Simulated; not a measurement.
Start of a relaxation of (ZnO)5/(CdO)11 wurtzite (0001) superlattice on ZnO (CdO held in this type, which need not be the stable form):

```yaml
crystal:
  lattice:
    - [3.27948, 0.00000, 0.00000]
    - [-1.63974, 2.84012, 0.00000]
    - [0.00000, 0.00000, 47.57346]
  atoms:
    - { symbol: Zn, position: [0.33333, 0.66667, 0.00000] }
    - { symbol: O, position: [0.33333, 0.66667, 0.04184] }
    - { symbol: Zn, position: [0.66667, 0.33333, 0.05564] }
    - { symbol: O, position: [0.66667, 0.33333, 0.09748] }
    - { symbol: Zn, position: [0.33333, 0.66667, 0.11128] }
    - { symbol: O, position: [0.33333, 0.66667, 0.15312] }
    - { symbol: Zn, position: [0.66667, 0.33333, 0.16692] }
    - { symbol: O, position: [0.66667, 0.33333, 0.20876] }
    - { symbol: Zn, position: [0.33333, 0.66667, 0.22255] }
    - { symbol: O, position: [0.33333, 0.66667, 0.26439] }
    - { symbol: Cd, position: [0.66667, 0.33333, 0.28067] }
    - { symbol: O, position: [0.66667, 0.33333, 0.33001] }
    - { symbol: Cd, position: [0.33333, 0.66667, 0.34629] }
    - { symbol: O, position: [0.33333, 0.66667, 0.39563] }
    - { symbol: Cd, position: [0.66667, 0.33333, 0.41191] }
    - { symbol: O, position: [0.66667, 0.33333, 0.46125] }
    - { symbol: Cd, position: [0.33333, 0.66667, 0.47752] }
    - { symbol: O, position: [0.33333, 0.66667, 0.52687] }
    - { symbol: Cd, position: [0.66667, 0.33333, 0.54314] }
    - { symbol: O, position: [0.66667, 0.33333, 0.59249] }
    - { symbol: Cd, position: [0.33333, 0.66667, 0.60876] }
    - { symbol: O, position: [0.33333, 0.66667, 0.65811] }
    - { symbol: Cd, position: [0.66667, 0.33333, 0.67438] }
    - { symbol: O, position: [0.66667, 0.33333, 0.72373] }
    - { symbol: Cd, position: [0.33333, 0.66667, 0.74000] }
    - { symbol: O, position: [0.33333, 0.66667, 0.78935] }
    - { symbol: Cd, position: [0.66667, 0.33333, 0.80562] }
    - { symbol: O, position: [0.66667, 0.33333, 0.85496] }
    - { symbol: Cd, position: [0.33333, 0.66667, 0.87124] }
    - { symbol: O, position: [0.33333, 0.66667, 0.92058] }
    - { symbol: Cd, position: [0.66667, 0.33333, 0.93686] }
    - { symbol: O, position: [0.66667, 0.33333, 0.98620] }
```

The numbers are results of PBE (plane waves to 420 eV, PAW), not measurements. No spin–orbit coupling. Its k-point mesh 12×12×1, Fermi–Dirac width 0.01 eV.

Held fixed: cell quantities a, b, angles; free forces relaxed under 0.02 eV/Å.

Q: What does it relax into, and how much energy is released?

A: The energy falls by 3.481 eV, and the end has space group P3m1, which the start had and the run cannot lower.

```yaml
crystal:
  lattice:
    - [3.27948, 0.00000, 0.00000]
    - [-1.63974, 2.84012, 0.00000]
    - [0.00000, 0.00000, 48.92498]
  atoms:
    - { symbol: Zn, position: [0.33333, 0.66667, 0.00181] }
    - { symbol: O, position: [0.33333, 0.66667, 0.04224] }
    - { symbol: Zn, position: [0.66667, 0.33333, 0.05618] }
    - { symbol: O, position: [0.66667, 0.33333, 0.09661] }
    - { symbol: Zn, position: [0.33333, 0.66667, 0.11056] }
    - { symbol: O, position: [0.33333, 0.66667, 0.15099] }
    - { symbol: Zn, position: [0.66667, 0.33333, 0.16496] }
    - { symbol: O, position: [0.66667, 0.33333, 0.20536] }
    - { symbol: Zn, position: [0.33333, 0.66667, 0.21946] }
    - { symbol: O, position: [0.33333, 0.66667, 0.25925] }
    - { symbol: Cd, position: [0.66667, 0.33333, 0.28125] }
    - { symbol: O, position: [0.66667, 0.33333, 0.32520] }
    - { symbol: Cd, position: [0.33333, 0.66667, 0.34752] }
    - { symbol: O, position: [0.33333, 0.66667, 0.39131] }
    - { symbol: Cd, position: [0.66667, 0.33333, 0.41370] }
    - { symbol: O, position: [0.66667, 0.33333, 0.45746] }
    - { symbol: Cd, position: [0.33333, 0.66667, 0.47986] }
    - { symbol: O, position: [0.33333, 0.66667, 0.52362] }
    - { symbol: Cd, position: [0.66667, 0.33333, 0.54601] }
    - { symbol: O, position: [0.66667, 0.33333, 0.58979] }
    - { symbol: Cd, position: [0.33333, 0.66667, 0.61216] }
    - { symbol: O, position: [0.33333, 0.66667, 0.65596] }
    - { symbol: Cd, position: [0.66667, 0.33333, 0.67830] }
    - { symbol: O, position: [0.66667, 0.33333, 0.72214] }
    - { symbol: Cd, position: [0.33333, 0.66667, 0.74443] }
    - { symbol: O, position: [0.33333, 0.66667, 0.78832] }
    - { symbol: Cd, position: [0.66667, 0.33333, 0.81055] }
    - { symbol: O, position: [0.66667, 0.33333, 0.85454] }
    - { symbol: Cd, position: [0.33333, 0.66667, 0.87662] }
    - { symbol: O, position: [0.33333, 0.66667, 0.92083] }
    - { symbol: Cd, position: [0.66667, 0.33333, 0.94271] }
    - { symbol: O, position: [0.66667, 0.33333, 0.98783] }
```
